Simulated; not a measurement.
```yaml
crystal:
  lattice:
    - [-0.00149, 0.00464, 5.80573]
    - [5.99501, 0.01420, -0.00154]
    - [0.01977, 8.37896, 0.00664]
  atoms:
    - { symbol: La, position: [0.01543, 0.54691, 0.24471] }
    - { symbol: La, position: [0.98457, 0.45309, 0.75529] }
    - { symbol: La, position: [0.51408, 0.95000, 0.75460] }
    - { symbol: La, position: [0.48592, 0.05000, 0.24540] }
    - { symbol: Lu, position: [0.00000, 0.00000, 0.00000] }
    - { symbol: Sc, position: [0.50000, 0.50000, 0.00000] }
    - { symbol: Lu, position: [0.50000, 0.50000, 0.50000] }
    - { symbol: Lu, position: [0.00000, 0.00000, 0.50000] }
    - { symbol: O, position: [0.19424, 0.30452, 0.43189] }
    - { symbol: O, position: [0.80575, 0.69548, 0.56811] }
    - { symbol: O, position: [0.69325, 0.19540, 0.56602] }
    - { symbol: O, position: [0.30675, 0.80461, 0.43398] }
    - { symbol: O, position: [0.30605, 0.79400, 0.05969] }
    - { symbol: O, position: [0.69395, 0.20600, 0.94031] }
    - { symbol: O, position: [0.79379, 0.69552, 0.94097] }
    - { symbol: O, position: [0.20621, 0.30447, 0.05903] }
    - { symbol: O, position: [0.88051, 0.95039, 0.24943] }
    - { symbol: O, position: [0.11949, 0.04961, 0.75057] }
    - { symbol: O, position: [0.38296, 0.54796, 0.75632] }
    - { symbol: O, position: [0.61704, 0.45204, 0.24368] }
```

Levels used, each named beside its values: PBE (plane waves to 420 eV, PAW); HSE06 (plane waves to 420 eV, PAW). Geometries and values that name no level are of the first. Scalar-relativistic, without spin–orbit coupling; PBE gaps are too small against experiment. Its k-point mesh 4×4×3, Fermi–Dirac width 0.01 eV. HSE06 ran on meshes of its own (3×3×2); its edges and gaps are taken over the mesh and over extra points off it, mostly where PBE has its edges.

Question: Give the composition and order of this alloy cell, and its volume, bond lengths and gap.

Answer: A 20-atom cell of La(Sc,Lu)O3 started in the GdFeO3-type perovskite structure, site fractions Sc 0.250, Lu 0.750, short-range order -0.33 in the first shell of the mixed sites (0 is random, a negative value favours unlike neighbours), space group P-1 at the end.
- volume per atom: 14.58 Å³
- La–O bonds: 2.659 Å on average, from 2.368 to 3.103 (32)
- La–Lu bonds: 3.635 Å on average, from 3.397 to 3.920 (24)
- Lu–O bonds: 2.225 Å on average, from 2.203 to 2.271 (18)
- La–Sc bonds: 3.603 Å on average, from 3.385 to 3.895 (8)
- check of the structure type: not passed: over a tenth of the atoms count other neighbours than the ideal type within 1.2 times their shortest bond (scaled by covalent radii), so no mixing enthalpy is given
- PBE gap over the mesh and listed points off it: 3.93 eV
- HSE06 gap (3×3×2 mesh): 6.10 eV
